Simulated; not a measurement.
## InP, response to strain

The parent structure is InP in the zinc blende structure (space group F-43m, No. 216; a = 5.9595 Å). Axes: x, y, z lie along the cube axes.

Strains are applied to the cell and any free atomic positions relax; under stress the whole cell relaxes.

Levels (PAW): PBE (420 eV, without spin-orbit coupling); r2SCAN (500 eV, spin-orbit coupling left out).

The base cell above is that of PBE; each level relaxes its own structures.

Notes on the quantities. energy relative to the base: free energy F.

| case | energy relative to the base, PBE | energy relative to the base, r2SCAN |
|---|---|---|
| isotropic strain +0.67 % | +1.9 meV/atom | +2.2 meV/atom |
| uniaxial strain ε_yy = −1.15 % | +1.0 meV/atom | +1.0 meV/atom |
| strain tensor (xx, yy, zz, yz, xz, xy) = (+0.67, −1.77, +0.16, −1.06, +1.58, −0.78) % | +7.3 meV/atom | +7.9 meV/atom |
| uniaxial stress, 1 GPa tension along x | +1.4 meV/atom | +1.3 meV/atom |

The two levels differ by at most about 0.6 meV/atom. They put the cases in the same order.

Beyond what the load breaks, stability against distortions was not tested.
